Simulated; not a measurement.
The size of the site moment on Fe in a series of structures.

Cell A: Fe (bcc, Im-3m), 1 atom in the cell; spin state with PBE: net moment 2.2 μB a cell, k-point mesh 30×30×30 on the run's own vectors.
```yaml
crystal:
  lattice:
    - [-1.41598, 1.41598, 1.41598]
    - [1.41598, -1.41598, 1.41598]
    - [1.41598, 1.41598, -1.41598]
  atoms:
    - { symbol: Fe, position: [0.00000, 0.00000, 0.00000] }
```

Cell B: a periodic stack of composition Li5Fe7F5, 4.90 g/cm³, strained in plane, with a, b and their angle held at those of LiF (rock salt, Fm-3m); spin state with PBE: parallel moments, net moment 17.5 μB a cell, k-point mesh 16×16×2.
```
CELL_PARAMETERS angstrom
      2.87630     0.00000     0.00000
      0.00000     2.87630     0.00000
      0.00000     0.00000    21.34067
ATOMIC_POSITIONS crystal
  Fe 0.00000 0.00000 0.00820
  Fe 0.50000 0.50000 0.07094
  Fe 0.00000 0.00000 0.13831
  Fe 0.50000 0.50000 0.20373
  Fe 0.00000 0.00000 0.26915
  Fe 0.50000 0.50000 0.33652
  Fe 0.00000 0.00000 0.39926
  F  0.00000 0.00000 0.51331
  Li 0.50000 0.50000 0.51222
  F  0.50000 0.50000 0.60843
  Li 0.00000 0.00000 0.60868
  F  0.00000 0.00000 0.70373
  Li 0.50000 0.50000 0.70373
  F  0.50000 0.50000 0.79903
  Li 0.00000 0.00000 0.79878
  F  0.00000 0.00000 0.89415
  Li 0.50000 0.50000 0.89524
```

Cell C: a periodic stack of composition Mg5Fe7O5, 5.30 g/cm³, strained in plane, with a, b and their angle held at those of MgO (rock salt, Fm-3m); spin state with PBE: parallel moments, net moment 17.9 μB a cell, k-point mesh 16×16×2.
```yaml
crystal:
  lattice:
    - [3.00780, 0.00000, 0.00000]
    - [0.00000, 3.00780, 0.00000]
    - [0.00000, 0.00000, 20.53367]
  atoms:
    - { symbol: Fe, position: [0.00000, 0.00000, 0.00552] }
    - { symbol: Fe, position: [0.50000, 0.50000, 0.06491] }
    - { symbol: Fe, position: [0.00000, 0.00000, 0.13264] }
    - { symbol: Fe, position: [0.50000, 0.50000, 0.19794] }
    - { symbol: Fe, position: [0.00000, 0.00000, 0.26324] }
    - { symbol: Fe, position: [0.50000, 0.50000, 0.33098] }
    - { symbol: Fe, position: [0.00000, 0.00000, 0.39036] }
    - { symbol: O, position: [0.00000, 0.00000, 0.49213] }
    - { symbol: Mg, position: [0.50000, 0.50000, 0.48851] }
    - { symbol: O, position: [0.50000, 0.50000, 0.59410] }
    - { symbol: Mg, position: [0.00000, 0.00000, 0.59465] }
    - { symbol: O, position: [0.00000, 0.00000, 0.69794] }
    - { symbol: Mg, position: [0.50000, 0.50000, 0.69794] }
    - { symbol: O, position: [0.50000, 0.50000, 0.80178] }
    - { symbol: Mg, position: [0.00000, 0.00000, 0.80123] }
    - { symbol: O, position: [0.00000, 0.00000, 0.90375] }
    - { symbol: Mg, position: [0.50000, 0.50000, 0.90737] }
```

Computed with an electronic-structure code (plane waves, PAW), the program's default PAW set, cutoff 420 eV, 500 eV for r2SCAN. The structures are at rest with PBE, within the held lattices; other levels are single points on them. Neutral cells; Fermi-Dirac smearing of at most 0.10 eV in the solids, energies taken to zero width. The lattices are those relaxed with PBE or held as stated, so at other levels the solids can be strained, which adds to the spread. Cells are local rest points, mostly with their start's symmetry. The d electrons get no Hubbard U. No search over spin orders was made beyond those shown. No correction for cell size. A dispersion term ran beside these levels; it doesn't touch the electrons. Spin density integrated in a sphere around each atom; mean over the atoms, with the range where they differ.

Values (μB):

```tsv
system	PBE	r2SCAN
A	2.21	2.75
B	2.51 (2.24 to 2.91)	2.87 (2.69 to 3.16)
C	2.55 (2.49 to 2.64)	2.85 (2.79 to 2.92)
```

With PBE the value is lowest for A and highest for C. With r2SCAN the value is lowest for A and highest for B.

The program is a quantum-chemistry and plane-wave code.
